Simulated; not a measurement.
Zinc-blende KCl (model structure), treated with PBE (plane waves, PAW).

Run with plane-wave cutoff 500 eV, 8×8×8 k mesh, gaussian smearing 0.02 eV, scalar-relativistic PAW data made under PBE.

Cell (relaxed at this level):

```
KCl
1.0
    0.00000     3.53467     3.53467
    3.53467     0.00000     3.53467
    3.53467     3.53467     0.00000
K Cl
1 1
Direct
  0.00000   0.00000   0.00000
  0.25000   0.25000   0.25000
```

Question: Estimate the band gap that the calculation returns.

Answer: 
band gap: 4.73 eV (on the SCF k mesh)

Note: the cell keeps the symmetry of its start, so it can be a saddle point.

Computed values are for the static lattice.

It cost roughly 21 core-seconds of CPU time.

A model structure was made by putting elements into a prototype or built by hand; it is no filed structure, need not be a known phase, and can be a saddle point held by its symmetry.
